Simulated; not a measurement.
```xyz
16
Lattice="4.0642 0.0000 0.0000 0.0000 5.7418 0.0000 0.0000 0.0000 16.3313" Properties=species:S:1:pos:R:3 pbc="T T T"
Ge     0.0000     0.0103     0.0441
Ge     2.0321     1.4440    -0.0255
Ge     2.0321     2.8191     2.0486
Ge     0.0000     4.2578     2.0446
Ge     0.0000    -0.0407     4.0797
Ge     2.0321     1.3986     4.0942
Ge     2.0321     2.8302     6.1349
Ge     0.0000     4.2694     6.1204
Ge     0.0000    -0.0518     8.1660
Ge     2.0321     1.3870     8.1700
Ge     2.0321     2.8812    10.1705
Ge     0.0000     4.3149    10.2401
Ga     0.0000     0.0705    12.2240
As     2.0321     1.5239    12.2590
Ga     2.0321     2.9414    14.3219
As     0.0000     4.3948    14.2869
```

Level of theory: PBE (plane waves to 420 eV, PAW). Spin–orbit coupling is left out; PBE gaps are too small against experiment. Its k-point mesh 8×6×2, Fermi–Dirac width 0.01 eV.

Q: This cell holds two materials in layers. Name them, and give its gap.

A: A (110) superlattice of 6 layers of Ge and 2 of GaAs (Ge in the diamond structure, GaAs in zinc blende), in-plane lattice that of GaAs; the cell holds Ge12Ga2As2; the substrate's cell, relaxed on its own mesh, departs from cubic by 0.1 %.
The strain of bulk Ge held on this lattice, in plane and along the normal comes out as -0.24 and -0.34 %, then +0.22 %. The PBE gap of the superlattice over the mesh and listed points off it comes out as under 0.05 eV.
